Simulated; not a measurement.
Structure of amorphous Si₃₀N₄₀Al (periodic cell):

```xyz
71
Lattice="9.3945 0.0000 0.0000 0.0000 9.3945 0.0000 0.0000 0.0000 9.3945" Properties=species:S:1:pos:R:3 pbc="T T T"
Si     2.9001     8.7764     4.6333
Si     5.1603     0.3544     6.2463
Si     7.7343     0.4916     2.0785
Si     3.9841     0.3894     9.0281
Si     3.6952     4.8341     4.1812
Si     6.2310     8.0500     4.4088
Si     9.1948     4.7249     3.3667
Si     7.1848     3.7293     1.3574
Si     7.6581     4.3084     7.8114
Si     8.6743     8.0539     9.1854
Si     4.7329     5.6172     1.3762
Si     6.3087     4.8270     3.9707
Si     5.9604     2.7386     5.9372
Si     4.4114     7.3808     8.3653
Si     0.6932     1.4770     4.0556
Si     3.7619     2.0169     3.8549
Si     1.4574     6.7407     4.9572
Si     5.7195     5.4263     6.4234
Si     2.1252     4.1909     1.7994
Si     0.4523     4.0638     8.7944
Si     1.6762     8.7666     7.6060
Si     7.9570     6.6260     5.6960
Si     8.2165     0.2393     6.4360
Si     4.8527     3.5601     8.7061
Si     1.8796     6.5022     0.2306
Si     8.8449     2.9773     5.5944
Si     2.8032     5.2119     7.1370
Si     5.9356     8.3480     1.2466
Si     2.6334     2.4358     8.7216
Si     0.9657     8.4001     2.4032
N      6.6995     1.1320     6.4986
N      4.2539     2.1047     0.0375
N      2.0331     7.6620     3.5271
N      9.2921     8.8713     7.7618
N      0.7950     5.1260     2.1126
N      6.6267     8.6568     2.8597
N      7.4799     8.9692     0.5904
N      4.5722     9.3583     1.1919
N      6.4639     6.3451     4.8475
N      5.3398     6.9517     0.4293
N      7.5352     4.7090     2.7477
N      2.5397     5.4532     5.3810
N      0.6653     7.6787     0.9129
N      7.3170     5.8451     7.1168
N      8.2289     4.1767     0.0413
N      0.3336     3.2040     4.1050
N      9.1264     3.5674     7.2097
N      3.0232     3.5549     3.2129
N      5.5649     4.2112     0.7685
N      4.3761     6.0698     7.2949
N      9.3927     0.4060     2.7602
N      4.8598     8.9540     7.7758
N      7.6139     8.3064     5.5395
N      2.3801     0.9470     4.0677
N      7.2665     3.5389     5.1427
N      2.7185     7.7250     8.7007
N      6.9744     2.0327     1.8231
N      1.3538     5.5200     8.2431
N      4.5145     1.8361     5.5208
N      9.2687     1.2794     5.5728
N      6.0540     3.6695     7.4986
N      3.0663     5.4797     1.0143
N      2.4374     0.8197     8.2187
N      4.8648     5.5801     3.0768
N      5.0180     4.3103     5.1988
N      9.2746     6.0412     4.7407
N      3.3487     3.6972     7.7634
N      1.5198     3.1061     0.4350
N      4.6546     8.6069     4.9623
N      1.9138     8.1674     5.9682
Al     5.0776     1.6749     1.8071
```

Method: PBE, scalar-relativistic without spin-orbit coupling (plane waves to 420 eV, PAW). The usual formal charges leave 3 electrons over, so the level spacing at the Fermi energy parts defect or band states and needn't be the band gap. In the spin-polarised cell the level spacing at the Fermi energy can part levels of unlike spin.

A CHGNet melt-quench gave the starting glass, which DFT then relaxed. N atoms were pushed apart under 1.9 Å during the dynamics, to hinder bonds among them. The hot cell started wider than the set density and was brought back towards it in steps. It is the lowest in DFT energy of 2 quenches. It is a model cell: composition and starting density were chosen by hand, and all elements were melted together. No dispersion term was used. Its density started from a set value of 2.98 and ended at 2.86 g/cm³. The quench (nominally 380 K/ps over its main leg) was far faster than any real one, so the model tends to hold more defects than a real film. One small periodic cell is one sample of the glass; other quenches scatter about these values. The volume was free in the relaxation, at fixed shape. Stress components on the final sampling reach 4.4 GPa.

Neighbours within Si-Si 2.60 Å, Si-N 2.18 Å, Si-Al 2.55 Å, N-N 1.70 Å, N-Al 2.30 Å, Al-Al 2.66 Å count as bonded. Two cations that share two anions don't count as bonded, nor two that share one unless they lie closer than Si-Si 2.38 Å, Si-Al 2.48 Å, Al-Al 2.59 Å.

**Question.** Give the coordination numbers, mean bond lengths and angles.

**Answer.** 
The mean coordination of Si by anions comes out as 4.00 (3 with 3, 24 with 4, 3 with 5); 1 close contacts or bonds to cations besides and the mean coordination of N comes out as 3.08 (1 with 2, 35 with 3, 4 with 4). The mean coordination of Al by anions comes out as 3.00 (1 with 3); 1 close contacts or bonds to cations besides. The mean Si-N bond is 1.771 Å (spread 0.062 Å, 120 counted), the mean N-Al bond is 1.939 Å (spread 0.046 Å, 3 counted) and the bond angle at Si is mean 108.9°, spread 15.3°. The bond angle at N is mean 115.4°, spread 17.4°. The bond angle at Al is mean 108.2°, spread 14.3°.

**Question.** Counting bonds to cations as well as to anions, which atoms depart from the most common coordination of their element?

**Answer.** Si16 has only 3 N neighbours, but its bond to Al71 brings it to the usual 4, so it isn't listed. Si10 has 3 (N37 1.70 Å, N34 1.75 Å, N43 1.82 Å); Si12 has 5 (N41 1.74 Å, N39 1.76 Å, N65 1.86 Å, N64 1.86 Å, N55 1.99 Å); Si13 has 5 (N55 1.73 Å, N59 1.75 Å, N61 1.82 Å, N31 1.86 Å, N65 1.98 Å); Si18 has 5 (N50 1.73 Å, N44 1.79 Å, N65 1.80 Å, N39 1.97 Å, N61 2.09 Å); Si30 has 3 (N43 1.68 Å, N33 1.72 Å, N51 1.74 Å); N32 has 4 (Si24 1.73 Å, Si4 1.78 Å, Si29 1.80 Å, Al71 2.00 Å); N35 has 2 (Si7 1.65 Å, Si19 1.66 Å); N39 has 4 (Si22 1.74 Å, Si12 1.76 Å, Si6 1.78 Å, Si18 1.97 Å); N61 has 4 (Si24 1.71 Å, Si9 1.75 Å, Si13 1.82 Å, Si18 2.09 Å); N65 has 4 (Si5 1.75 Å, Si18 1.80 Å, Si12 1.86 Å, Si13 1.98 Å).

**Question.** List the pairs of like atoms that count as bonded by the rules above.

**Answer.** There are none by these rules.

**Question.** What Bader charges do the atoms carry, from a run on the zone centre alone?

**Answer.** Means (range): Si +3.00 e (+1.69 to +3.13), N -2.31 e (-2.40 to -2.20), Al +2.28 e (+2.28 to +2.28).
```
atom  charge (e)
----  ----------
Si1        +3.07
Si2        +3.05
Si3        +3.04
Si4        +3.06
Si5        +3.06
Si6        +3.09
Si7        +3.08
Si8        +3.10
Si9        +3.10
Si10       +2.38
Si11       +3.13
Si12       +3.06
Si13       +3.10
Si14       +3.11
Si15       +3.08
Si16       +1.69
Si17       +3.07
Si18       +3.05
Si19       +3.05
Si20       +3.04
Si21       +3.07
Si22       +3.08
Si23       +3.09
Si24       +3.09
Si25       +3.06
Si26       +3.09
Si27       +3.06
Si28       +3.09
Si29       +3.09
Si30       +2.89
N31        -2.27
N32        -2.40
N33        -2.30
N34        -2.27
N35        -2.20
N36        -2.30
N37        -2.31
N38        -2.32
N39        -2.38
N40        -2.33
N41        -2.31
N42        -2.31
N43        -2.26
N44        -2.30
N45        -2.32
N46        -2.31
N47        -2.31
N48        -2.30
N49        -2.33
N50        -2.32
N51        -2.28
N52        -2.35
N53        -2.31
N54        -2.32
N55        -2.25
N56        -2.30
N57        -2.31
N58        -2.27
N59        -2.26
N60        -2.34
N61        -2.38
N62        -2.33
N63        -2.31
N64        -2.27
N65        -2.34
N66        -2.31
N67        -2.30
N68        -2.32
N69        -2.32
N70        -2.30
Al71       +2.28
```
